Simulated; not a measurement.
## Se: response to strain

Start from Se (space group P3_121, No. 152; a = 4.0394 Å, c = 5.1207 Å; made of chains). Axes: x lies along a and z along c of the hexagonal cell.

Strains are applied to the cell and any free atomic positions relax.

Levels (PAW): PBEsol (420 eV, no SOC); r2SCAN (500 eV, no spin-orbit coupling).

Band gaps by level, all at the geometries relaxed with PBEsol:

```csv
case,PBEsol,r2SCAN
base,0.39 eV,0.67 eV
isotropic strain −5.27 %,zero,zero
```

Single points use the geometry relaxed with PBEsol. The mesh was chosen for an insulator and is coarse for the gapless case. No phonon test of stability was made. No dispersion term is included in the PBEsol runs, and PBEsol still draws the chains too close together: the unstrained a is well short of the measured one, which affects all the gaps here. A zero or small gap of Se under isotropic strain −5.27 % can be the functional's error rather than a property of the material.
